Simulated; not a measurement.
rocksalt SrO (Fm-3m), biaxial stress in the (111) plane: does the functional matter?

```yaml
crystal:
  lattice:
    - [0.00000, 2.56121, 2.56121]
    - [2.56121, 0.00000, 2.56121]
    - [2.56121, 2.56121, 0.00000]
  atoms:
    - { symbol: Sr, position: [0.00000, 0.00000, 0.00000] }
    - { symbol: O, position: [0.50000, 0.50000, 0.50000] }
```

Geometry: cell and atoms relaxed with PBEsol, then loaded (compression positive). The program gave the bands at 2 levels on these cells.

| Level | gap at -7.20 GPa (eV) | gap unloaded (eV) | gap at 5.40 GPa (eV) |
|---|---|---|---|
| PBE | 3.197 | 3.308 | 3.237 |
| r2SCAN | 3.675 | 3.791 | 3.720 |

Task: Do the levels agree better on the gap or on its shift under load?

Result: Changes against zero load: PBE -0.111 and -0.071 eV; r2SCAN -0.116 and -0.071 eV. The unloaded gaps spread over 0.483 eV and the shifts over 0.005 eV, so the levels agree better on the shift. Adding the shifts of PBE to the unloaded gap of r2SCAN gives 3.680 and 3.720 eV, against 3.675 and 3.720 eV computed.

 Gaps are resolved to about 0.01 eV; the mean electron masses of the levels agree within half at each load. Every relaxation keeps the rocksalt phase, so a transition, a distortion that breaks the symmetry or fracture can't show.
